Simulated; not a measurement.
Consider the following.

```xyz
2
Lattice="0.0000 2.1269 2.1056 2.1269 0.0000 2.1056 2.1269 2.1269 0.0000" Properties=species:S:1:pos:R:3 pbc="T T T"
Mg     0.0000     0.0000     0.0000
O      2.1269     2.1269     2.1056
```

No spin polarisation.

Method: DFT with PBE, PAW potentials and a 420 eV plane-wave cutoff, no SOC. Γ-centred 13×13×13 mesh, Fermi–Dirac width 0.05 eV.

Problem. Predict the band gap and gap character.

Solution. The band gap is 4.55 eV. The gap character is direct at Γ.

The cells carry an imposed strain or load. No phonon test of stability was made. The cell was made from MgO in the rock salt structure (space group Fm-3m, No. 225) by this change: uniaxial strain ε_zz = −1.00 %.
